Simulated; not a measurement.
# A self-consistent single point of CaBr2 (P2, 6 atoms in the cell) with the unnamed code

Method: PBEsol, default PAW files made with PBE (plane waves; the unnamed code).

Input as run:

Unnamed-code input:
```yaml
crystal:
  lattice:
    - [6.688245, 0.000000, 0.000000]
    - [0.000000, 6.940058, 0.000000]
    - [0.000000, 0.000000, 4.387599]
  atoms:
    - { symbol: Ca, position_ang: [0.000000, 0.000000, 0.050001] }
    - { symbol: Ca, position_ang: [3.344123, 3.470029, 2.193799] }
    - { symbol: Br, position_ang: [1.842277, 2.272661, 0.000000] }
    - { symbol: Br, position_ang: [4.845968, 4.667397, 0.000000] }
    - { symbol: Br, position_ang: [5.186400, 1.197368, 2.193799] }
    - { symbol: Br, position_ang: [1.501845, 5.742690, 2.193799] }
basis:
  ecutwfc: 420.0
kpoints:
  mp_grid: { grid: [2, 2, 3] }
hamiltonian:
  xc: pbesol
  pseudopotentials: { kind: paw }
scf:
  occupations: { method: fixed }
output:
  forces: true
  eigenvalues: true
  stress: true
```

Output (repeated stretches shortened):

```
WARN dft: RAYON_NUM_THREADS=1 ignored (pool sized by the plan → 1); use --threads N
Pseudopotentials: kind: paw
Pseudopotential: Ca, paw, valence charge 10
Pseudopotential: Br, paw, valence charge 7
Crystal: 6 atoms, lattice volume = 203.658 Å³
Basis set: ecut = 420 eV, 4007 PW (Γ), exchange–correlation on 90×96×60 points (8 copies of the dense FFT grid, shifted against one another)
Bands: 30, of which v1, the nominal top of the filled ones, is band 24 counted from 1 (23 counted from 0)
Symmetry: 2 space group operations
Space group: P2 (ITA 3), of the structure as read, at distance tolerance 5.9e-5 Å
k-points: 8 of 12 (time reversal used)
PAW frozen core: Ca, regenerated for the run's functional, and the local potential with it
PAW frozen core: Br, regenerated for the run's functional, and the local potential with it
Initial density: superposition of atomic densities (neutral atoms: chi_scale 0, normalization atom), corrected by the library's trained network
Initial wavefunctions: pseudopotential atomic-orbital guess
Eigensolver: davidson
Functional: x = pbesol(κ = 0.804, μ = 0.12345679012345678), c = pbesol(β = 0.046)
SCF iter   1: F=—  HF=-14545.485138 eV  |F-HF|=—  |Δ(HF+E_count)|=         —  Δρ=1.86e-3  dr2=8.67e-3  ethr=1.77e-3  ⟨swp⟩=6.9  Hψ=1040  notcnv=0  defer=30
all-band conjugate gradients solve this SCF's bands
preconditioner: auto → Resta (q_TF=auto, 2.144 Å⁻¹)
SCF iter   2: F=—  HF=-14545.485552 eV  |F-HF|=—  |Δ(HF+E_count)|=   4.14e-4  Δρ=1.03e-3  dr2=2.91e-3  ethr=1.81e-5  ⟨swp⟩=4.6  Hψ=639  notcnv=0  defer=32
SCF iter   3: F=—  HF=-14545.485577 eV  |F-HF|=—  |Δ(HF+E_count)|=   2.52e-5  Δρ=2.99e-4  dr2=2.06e-4  ethr=6.07e-6  ⟨swp⟩=2.2  Hψ=371  notcnv=0  defer=32
SCF iter   4: F=—  HF=-14545.485549 eV  |F-HF|=—  |Δ(HF+E_count)|=   2.80e-5  Δρ=1.03e-4  dr2=2.40e-5  ethr=4.29e-7  ⟨swp⟩=2.1  Hψ=349  notcnv=0  defer=32
SCF iter   5: F=—  HF=-14545.485577 eV  |F-HF|=—  |Δ(HF+E_count)|=   2.86e-5  Δρ=1.87e-5  dr2=1.34e-6  ethr=5.00e-8  ⟨swp⟩=2.0  Hψ=332  notcnv=0  defer=32
SCF iter   6: F=-14545.485580 eV  HF=-14545.485580 eV  |F-HF|=1.33e-7  |Δ(HF+E_count)|=   2.72e-6  Δρ=4.89e-6  dr2=9.44e-8  ethr=2.08e-10  ⟨swp⟩=15.5  Hψ=1944  notcnv=0
SCF 1 converged in 6 iterations: F = -14545.485580 eV  dr2 = 9.44e-8
SCF converged after 6 iterations
Free energy (F): -14545.485580 eV
Harris-Foulkes:  -14545.485580 eV  (|F-HF|=1.33e-7)
Internal energy: -14545.485580 eV  (E = F + TS)
E sigma→0 (E₀):  -14545.485580 eV
Fermi energy:    1.802294 eV
--- Per-component energies (eV) ---
  E_band       = -444.643384
  E_kinetic    = 1088.327781
  E_local      = -2808.810370  (includes V_loc(G=0)·N_el)
  E_nonlocal   = 410.884639
  E_hartree    = 898.965178
  E_xc         = -1318.809181
  E_vxc        = -757.117535  (∫ρ·V_xc dr)
  E_paw        = -10484.531343  (= ΣΔE_a)
  E_vpaw       = -175.864285  (= ΣTr[D̂ρ^β])
  E_aug_tail   = -0.000011  (compensation charges beyond the density's cutoff)
  E_ewald      = -2332.118943
  E_core_change = 0.606670  (= ΣΔE_core)
  E_smearing   = -0.000000  (= −TS)
  E_closure    = 0.000000  (closes the sum)
  Σ components = -14545.485580   (vs F -14545.485580, Δ=0.00e0)
--- Forces (eV/Å), atoms counted from 1 ---
  atom   1  Ca     0.00000000     0.00000000    -0.15298137
  atom   2  Ca     0.00000000    -0.00000000    -0.00380990
  atom   3  Br     0.06303961     0.03974498     0.00320636
  atom   4  Br    -0.06303961    -0.03974498     0.00320636
  atom   5  Br     0.05739487    -0.03546060     0.07519321
  atom   6  Br    -0.05739487     0.03546060     0.07519321
  max |Σ_I F_I| component: 7.88e-6 eV/Å
--- Stress (GPa, compression-positive) ---
       -1.251848      -0.013446       0.000000
       -0.013446      -1.215504       0.000000
        0.000000       0.000000      -1.413147
  P = ⅓ Tr σ = -1.2935 GPa (-12.935 kbar)
  The stress holds the Pulay correction. Without it, at fixed plane waves, as pw.x and ABINIT print it: P = -1.3035 GPa
--- Band table (eV; the first three rows and the last of 8) ---
  k-point 0: bands = ["-37.2939", "-37.2905", "-18.4060", "-18.4044", "-18.3826", "-18.3811", "-18.3698", "-18.3661", "-11.3908", "-11.0512", "-10.9958", "-10.9879", "-1.0615", "0.0405", "0.0474", "0.2389", "0.5604", "0.6198", "0.6655", "0.6912", [...]
  k-point 1: bands = ["-37.2929", "-37.2895", "-18.4066", "-18.4040", "-18.3946", "-18.3918", "-18.3808", "-18.3786", "-11.2077", "-11.0334", "-11.0138", "-11.0097", "-0.6078", "0.0168", "0.0488", "0.1734", "0.2718", "0.3524", "0.5014", "0.7096", [...]
  k-point 2: bands = ["-37.2938", "-37.2905", "-18.3971", "-18.3945", "-18.3931", "-18.3898", "-18.3691", "-18.3668", "-11.2241", "-11.2236", "-10.9944", "-10.9936", "-0.4680", "-0.4680", "0.4732", "0.4797", "0.6110", "0.6157", "0.6661", "0.6667", [...]
  k-point 7: bands = ["-37.2929", "-37.2895", "-18.4064", "-18.4041", "-18.3946", "-18.3927", "-18.3801", "-18.3789", "-11.0981", "-11.0970", "-11.0357", "-11.0347", "-0.6183", "-0.6103", "-0.1041", "-0.1036", "0.5671", "0.5917", "0.7719", "0.7748", [...]
```

The run converged in 6 iterations.

The starting cell comes from a database of computed structures (which also holds hypothetical and non-ambient phases and stackings), without a prior relaxation at this level. Its lattice was rescaled by up to half a per cent. One atom was moved a little off its site on purpose. The unnamed code's pressure includes its estimate of the finite-basis (Pulay) stress.
